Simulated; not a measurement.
# Al2Au: response to strain

The reference is Al2Au (space group Fm-3m, No. 225; a = 6.061 Å; relaxed with 0.1 eV smearing). Axes: x, y, z lie along the cube axes.

Strains are applied to the cell and any free atomic positions relax; under biaxial strain the out-of-plane vector relaxes too; under stress the whole cell relaxes.

The values are results of plane-wave PAW DFT at the PBE level (unnamed code 420 eV), without spin-orbit coupling, not measurements.

Candidates:
(a) uniaxial strain ε_xx = −0.40 %
(b) biaxial strain +3.40 %, plane normal [110], relaxed out of plane
(c) uniaxial strain ε_zz = −2.56 %
(d) uniaxial stress, 2 GPa tension along z

Notes on the quantities. energy relative to the base: free energy F.

### Question
Order them by energy relative to the base, highest first.

### Answer
(b) biaxial strain +3.40 %, plane normal [110], relaxed out of plane (+19 meV/atom), (c) uniaxial strain ε_zz = −2.56 % (+5.6 meV/atom), (d) uniaxial stress, 2 GPa tension along z (+3.6 meV/atom), (a) uniaxial strain ε_xx = −0.40 % (+0.1 meV/atom)

A biaxial case was relaxed in a doubled cell and then solved in the primitive one. Beyond what the load breaks, stability against distortions was not tested.
